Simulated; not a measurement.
A 55-atom cell of F interstitial in bcc Ta, charge 0, off equilibrium (a step of a relaxation). The numbers are results of PBE, PAW (plane waves to 420 eV), not measurements. 4×4×4 shifted k-points, no spin polarisation. The relaxation began from host sites. No random moves were made, so the site's symmetry is held. Other starts of this defect can end lower.

```
55
Lattice="9.957 0.000 0.000 0.000 9.957 0.000 0.000 0.000 9.957" Properties=species:S:1:pos:R:3 pbc="T T T"
Ta     0.000     0.000     0.000
Ta     1.659     1.659     1.659
Ta     0.000     0.000     3.319
Ta     1.659     1.659     4.979
Ta     0.000     0.000     6.638
Ta     1.659     1.659     8.298
Ta     0.000     3.319     0.000
Ta     1.659     4.979     1.659
Ta     0.000     3.319     3.319
Ta     1.659     4.979     4.979
Ta     0.000     3.319     6.638
Ta     1.659     4.979     8.298
Ta     0.000     6.638     0.000
Ta     1.659     8.298     1.659
Ta     0.000     6.638     3.319
Ta     1.659     8.298     4.979
Ta     0.000     6.638     6.638
Ta     1.659     8.298     8.298
Ta     3.319     0.000     0.000
Ta     4.979     1.659     1.659
Ta     3.319     0.000     3.319
Ta     4.979     1.659     4.979
Ta     3.319     0.000     6.638
Ta     4.979     1.659     8.298
Ta     3.319     3.319     0.000
Ta     4.979     4.979     1.659
Ta     3.319     3.319     3.319
Ta     4.979     4.979     4.979
Ta     3.319     3.319     6.638
Ta     4.979     4.979     8.298
Ta     3.319     6.638     0.000
Ta     4.979     8.298     1.659
Ta     3.319     6.638     3.319
Ta     4.979     8.298     4.979
Ta     3.319     6.638     6.638
Ta     4.979     8.298     8.298
Ta     6.638     0.000     0.000
Ta     8.298     1.659     1.659
Ta     6.638     0.000     3.319
Ta     8.298     1.659     4.979
Ta     6.638     0.000     6.638
Ta     8.298     1.659     8.298
Ta     6.638     3.319     0.000
Ta     8.298     4.979     1.659
Ta     6.638     3.319     3.319
Ta     8.298     4.979     4.979
Ta     6.638     3.319     6.638
Ta     8.298     4.979     8.298
Ta     6.638     6.638     0.000
Ta     8.298     8.298     1.659
Ta     6.638     6.638     3.319
Ta     8.298     8.298     4.979
Ta     6.638     6.638     6.638
Ta     8.298     8.298     8.298
F      3.319     0.830     1.659
```

Task: Which atoms (counted from 1) feel the largest forces, and how much energy is released by the end of this relaxation?

Result: 
```tsv
atom	Fx	Fy	Fz	size (eV/Å)
Ta2	-6.28	3.27	0.00	7.08
Ta21	0.00	-3.27	6.28	7.08
Ta19	0.00	-3.27	-6.28	7.08
Ta20	6.28	3.27	0.00	7.08
```
Relaxation lowers the energy by 3.31 eV.
